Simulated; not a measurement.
## Pressure series in ZnCo3C

Base system: ZnCo₃C in the anti-perovskite structure (space group Pm-3m, No. 221; a = 3.6838 Å; ferromagnetic; a cell from a computed database, its experimental status unchecked).

Cell and atoms are relaxed at each pressure.

Method: PBEsol (plane waves to 420 eV, PAW, no spin-orbit coupling).

| variant | shortest interatomic distance | density |
|---|---|---|
| base | 1.842 Å | 8.44 g/cm³ |
| pressure −2 GPa | ? | 8.38 g/cm³ |
| pressure −1 GPa | 1.844 Å | 8.41 g/cm³ |
| pressure 0.3 GPa | 1.841 Å | 8.45 g/cm³ |
| pressure 0.7 GPa | 1.840 Å | 8.47 g/cm³ |
| pressure 1.5 GPa | 1.838 Å | 8.49 g/cm³ |
| pressure 3 GPa | 1.835 Å | 8.54 g/cm³ |
| pressure 5 GPa | 1.830 Å | ? |
| pressure 7.5 GPa | 1.825 Å | 8.69 g/cm³ |
| pressure 10 GPa | 1.819 Å | 8.76 g/cm³ |

Problem. Complete the table.

Solution. 
- pressure −2 GPa, shortest interatomic distance: 1.847 Å
- pressure 5 GPa, density: 8.61 g/cm³

Other magnetic orders, which the real material may have, were not ruled out. Load acts through the strain it causes; cell and atoms are relaxed under it. Whether these cells are dynamically stable was not tested. No other phases were tried under pressure.

The program is an electronic-structure code.
